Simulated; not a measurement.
This concerns the energy of one form of P over another. The value is E(A) − E(B), in meV per atom.

A: P (diamond, Fd-3m), 2 atoms in the cell; this is a structure built by hand that this text hasn't matched to a measured one, k-point mesh 12×12×12 on the run's own vectors.
```
CELL_PARAMETERS angstrom
      0.00000     2.68564     2.68564
      2.68564     0.00000     2.68564
      2.68564     2.68564     0.00000
ATOMIC_POSITIONS crystal
  P  0.00000 0.00000 0.00000
  P  0.25000 0.25000 0.25000
```

B: P (black phosphorus, Cmce), 4 atoms in the cell, k-point mesh 10×8×10 on the run's own vectors.
```yaml
crystal:
  lattice:
    - [3.32217, 0.00000, 0.00000]
    - [0.00000, 0.00000, -4.16061]
    - [-1.66109, 5.09854, 0.00000]
  atoms:
    - { symbol: P, position: [0.60638, 0.57172, 0.21276] }
    - { symbol: P, position: [0.39362, 0.42828, 0.78724] }
    - { symbol: P, position: [0.10638, 0.92828, 0.21276] }
    - { symbol: P, position: [0.89362, 0.07172, 0.78724] }
```

Computed with an electronic-structure code (plane waves, PAW), the program's default PAW set, cutoff 420 eV, 500 eV for r2SCAN. The structures are at rest with PBE+D3(BJ); other levels are single points on them. Neutral cells; Fermi-Dirac smearing of at most 0.05 eV in the solids, energies taken to zero width. The lattices are those relaxed with PBE+D3(BJ), so at other levels the solids can be strained, which adds to the spread. A dispersion term (D3(BJ), or D4 for r2SCAN) was computed beside these levels and is taken off wherever the name lacks it. Nuclei at rest; no vibrational terms. No phonons were computed, so the higher form may be unstable once its symmetry is let go.

**Question.** What is the computed value (r2SCAN+D4)?

**Answer.** 622 meV/atom for A less B, so P (black phosphorus, Cmce) (B) lies lower.

**Question.** List the value at the remaining levels and say how far they part.

**Answer.** 
```csv
Method,value (meV/atom),less r2SCAN+D4
PBE,512,-110
r2SCAN,610,-12
```

The levels span 110 meV/atom, from PBE (512) to r2SCAN+D4 (622).

The program is an electronic-structure code.
